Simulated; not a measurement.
## What uniaxial strain ε_zz = +2.50 % does to Pd

Take Pd in the fcc (Cu type) structure (space group Fm-3m, No. 225; a = 3.945 Å; relaxed with 0.1 eV smearing) as the base. Axes: x, y, z lie along the cube axes.

Perturbation: the cell is stretched by 2.50 % along z with no lateral relaxation, atoms relaxed at fixed cell.

Method: PBE, PAW, cutoff 420 eV, without spin-orbit coupling. Settings: 29×29×29 k-points, 0.1 eV Fermi–Dirac smearing.

```json
[
 {"quantity": "shortest interatomic distance", "base": "2.790 Å", "changed": "2.790 Å", "shift": "0.000 Å"},
 {"quantity": "energy relative to the base (free energy F)", "base": "0 meV/atom", "changed": "+5.7 meV/atom", "shift": "+5.7 meV/atom"},
 {"quantity": "pressure (mean of the normal stresses, compression positive)", "base": "0.0 GPa", "changed": "-3.8 GPa", "shift": "-3.8 GPa"},
 {"quantity": "band gap", "base": "zero", "changed": "zero", "shift": "–"},
 {"quantity": "stress (xx, yy, zz, yz, xz, xy; compression positive)", "base": "–", "changed": "(-3.4, -3.4, -4.7, 0.0, 0.0, 0.0) GPa", "shift": "–"}
]
```

Final structure:

```yaml
crystal:
  lattice:
    - [0.00000, 1.97275, 2.02206]
    - [1.97275, 0.00000, 2.02206]
    - [1.97275, 1.97275, 0.00000]
  atoms:
    - { symbol: Pd, position: [0.00000, 0.00000, 0.00000] }
```

Whether these cells are dynamically stable was not tested. All final runs are without spin polarisation. Pd lies near a magnetic instability that expansion can trigger; it was not tested.
